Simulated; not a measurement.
Li2Se, pressure series

Base system: Li2Se in the anti-fluorite structure (space group Fm-3m, No. 225).

```yaml
crystal:
  lattice:
    - [0.00000, 3.00315, 3.00315]
    - [3.00315, 0.00000, 3.00315]
    - [3.00315, 3.00315, 0.00000]
  atoms:
    - { symbol: Li, position: [0.25000, 0.25000, 0.25000] }
    - { symbol: Li, position: [0.75000, 0.75000, 0.75000] }
    - { symbol: Se, position: [0.00000, 0.00000, 0.00000] }
```

Cell and atoms are relaxed at each pressure.

Computed with PBE, scalar-relativistic without spin-orbit coupling.

```json
[
 {"pressure (GPa)": "-2", "volume per atom (Å³/atom)": "19.315"},
 {"pressure (GPa)": "-1", "volume per atom (Å³/atom)": "?"},
 {"pressure (GPa)": "0", "volume per atom (Å³/atom)": "18.057"},
 {"pressure (GPa)": "0.3", "volume per atom (Å³/atom)": "17.900"},
 {"pressure (GPa)": "0.7", "volume per atom (Å³/atom)": "17.700"},
 {"pressure (GPa)": "1.5", "volume per atom (Å³/atom)": "17.329"},
 {"pressure (GPa)": "3", "volume per atom (Å³/atom)": "16.723"},
 {"pressure (GPa)": "5", "volume per atom (Å³/atom)": "16.044"},
 {"pressure (GPa)": "10", "volume per atom (Å³/atom)": "14.770"}
]
```

Task: Fit the third-order Birch–Murnaghan form P(V) = (3B₀/2)[(V₀/V)^(7/3) − (V₀/V)^(5/3)]·[1 + (3/4)(B₀′ − 4)((V₀/V)^(2/3) − 1)] (squares taken in P) to the rows shown and predict the withheld row.

Result: Least squares on the printed values gives V₀ = 18.055 Å³/atom, B₀ = 33.7 GPa, B₀′ = 3.9; this predicts 18.634 Å³/atom, and the run gives 18.632 Å³/atom, 0.002 lower.

Load acts through the strain it causes; cell and atoms are relaxed under it. Stability against distortions was not tested. No other phases were tried under pressure.
